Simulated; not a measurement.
The reference is ZnS in the wurtzite structure (space group P6_3mc, No. 186; a = 3.845 Å, c = 6.306 Å). Axes: x lies along a and z along c of the hexagonal cell.

Level of theory: PBE (PAW, no spin-orbit coupling).

Strains are applied to the cell and any free atomic positions relax.

One change was made to it. Results:

The energy goes up by 0.6 meV/atom; the valence-band top at Γ (three highest levels, from the VBM) becomes 0.00, -0.04, -0.12 eV (base: 0.00, 0.00, -0.07 eV); the electron mass changes from 0.16 mₑ along c, 0.18 mₑ across (at Γ) to 0.16 mₑ along z, 0.18 mₑ across (at Γ).

Task: What was done to the base?
A. uniaxial strain ε_yy = +3.33 %
B. uniaxial strain ε_xx = +4.01 %
C. uniaxial strain ε_xx = −0.94 %
D. isotropic strain −2.37 %
E. tensor shear ε_yz = +1.84 %

Result: C, uniaxial strain ε_xx = −0.94 %. For comparison, the energy relative to the base in the other runs: isotropic strain −2.37 % gives +24 meV/atom; uniaxial strain ε_yy = +3.33 % gives +7.7 meV/atom; tensor shear ε_yz = +1.84 % gives +2.4 meV/atom; uniaxial strain ε_xx = +4.01 % gives +11 meV/atom.

The levels and masses belong to the bands next to the band gap. Effective masses come from finite differences of ±0.01 Å⁻¹. Stability against distortions was not tested.
